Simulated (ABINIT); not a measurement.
Convergence test for YIr₂ (Fd-3m, 6 atoms in the cell)

YIr$_{2}$ has the cubic space group Fd-3m, origin choice 1 (No. 227), the cubic Laves (MgCu2 type) structure, Pearson symbol cF24. Lattice parameters: a = b = c = 7.5495 Å, α = β = γ = 90.00°. Y on 8a has 12 Ir at 3.130 Å and 4 Y at 3.269 Å. Ir on 16d sees 6 Ir at 2.669 Å and 6 Y at 3.130 Å. (Neighbours: up to the widest gap in distance over summed covalent radii, below 1.35, at either atom.)
(The calculation used a cell of 6 atoms; values per cell refer to that cell.)

Computed with PBEsol, PAW (JTH v2.0 PBE PAW, files made for PBE) (plane waves; ABINIT).

The starting cell comes from a database of computed structures (which also holds hypothetical and non-ambient phases and stackings), without a prior relaxation at this level. Spin polarisation is off. The potentials were made for another functional than the one used. In the base run, with a pressure of about -4 GPa the cell is away from its equilibrium volume at this level.

Held fixed: pseudos = [Y.GGA_PBE-JTH.xml, Ir.GGA_PBE-JTH.xml]; ecut = 20 Ha; pawecutdg = 40 Ha; pawxcdev = 0; ixc = -116133; occopt = 3; tsmear = 0.00367493 Ha; nshiftk = 1; shiftk = 0 0 0; potentials = JTH v2.0 PBE PAW; nband = 52; kptopt = 1; nstep = 50; tolvrs = 1e-10.

ΔF is the free energy per atom less that of the last row (5 5 5). The plane waves are counted as stored: where all k-points are time-reversal invariant (1 1 1 and 2 2 2), only about half the coefficients are kept, so the jump at 3 3 3 is no change of basis or cutoff.

The series runs over ngkpt = 1 1 1; 2 2 2; 3 3 3; 4 4 4; 5 5 5.

**Question.** From which setting on does the energy stay within 10 meV/atom of the last one?

**Answer.** From ngkpt = 2 2 2 on; the one before it is off by 2200 meV/atom.

**Question.** From which setting on does the pressure stay within 0.5 GPa of the last one?

**Answer.** From ngkpt = 2 2 2 on; the one before it is off by 11 GPa. The value it settles on is -4.4 GPa at this level of theory and with the other settings as held.

| ngkpt | ΔF (meV/atom) | pressure (GPa) | k-points | plane waves |
|---|---|---|---|---|
| 1 1 1 | 2207.3 | 6.70 | 1 | 1560 |
| 2 2 2 | -6.9 | -4.06 | 3 | 1569 |
| 3 3 3 | 1.78 | -4.05 | 4 | 3100 |
| 4 4 4 | 2.5 | -4.34 | 8 | 3116 |
| 5 5 5 | 0.00 | -4.41 | 10 | 3118 |
